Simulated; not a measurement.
The parent structure is VO$_{2}$ in the rutile structure (space group P4_2/mnm, No. 136; ferromagnetic).

```
VO2
1.0
    4.54029     0.00000     0.00000
    0.00000     4.54029     0.00000
    0.00000     0.00000     2.83027
V O
2 4
Direct
  0.00000   0.00000   0.00000
  0.50000   0.50000   0.50000
  0.30031   0.30031   0.00000
  0.80031   0.19969   0.50000
  0.19969   0.80031   0.50000
  0.69969   0.69969   0.00000
```

The values are results of r2SCAN (plane waves to 500 eV, PAW, scalar-relativistic without spin-orbit coupling), not measurements.

For the base:

```
Quantity                    Result
-------------------  -------------
Magnetic state       ferromagnetic
Largest site moment        0.89 μB
```

Modification: the moments start antiparallel in the pattern ↑↓↑↓ in a 12-atom cell (cell doubled with q = (0, 0, 1/2) in the reciprocal basis of the base), and the cell is relaxed again.

Starting cell:

```
CELL_PARAMETERS angstrom
     -4.54029     0.00000     0.00000
      0.00000    -4.54029     0.00000
      0.00000     0.00000     5.66055
ATOMIC_POSITIONS crystal
  V  0.00000 0.00000 0.00000
  V  0.00000 0.00000 0.50000
  V  0.50000 0.50000 0.25000
  V  0.50000 0.50000 0.75000
  O  0.69969 0.69969 0.00000
  O  0.69969 0.69969 0.50000
  O  0.19969 0.80031 0.25000
  O  0.19969 0.80031 0.75000
  O  0.80031 0.19969 0.25000
  O  0.80031 0.19969 0.75000
  O  0.30031 0.30031 0.00000
  O  0.30031 0.30031 0.50000
```

Signs of the starting moments, in the order of the atoms: + − + − 0 0 0 0 0 0 0 0.

**Question.** Estimate the effect on the magnetic state, gap character, energy relative to the base and largest site moment.

**Answer.** The magnetic state becomes antiferromagnetic (moments cancel) (base: ferromagnetic); the gap character (in this cell's own zone, which can be folded) comes out as indirect, A–Z (62 % along) → X (base: metallic, no gap); the energy goes up by 0.02 eV/atom (to 0.01 eV only: unlike meshes or grids); the largest site moment falls by 0.124 μB, from 0.89 μB to 0.76 μB. On relaxing, the cell also distorts from P4_2/mnm to P-42_1m, so these changes are not due to the magnetic order alone.

Real rutile VO2 is a paramagnetic metal without long-range magnetic order; the two orders here are those set in the calculations, and others were not ruled out. Whether these cells are dynamically stable was not tested. No Hubbard U is applied, and correlation can decide whether such a compound is a metal. The zero or small gap of VO2 can change with the level of theory. k-point labels follow each cell's own Brillouin zone.

The program is an electronic-structure code.
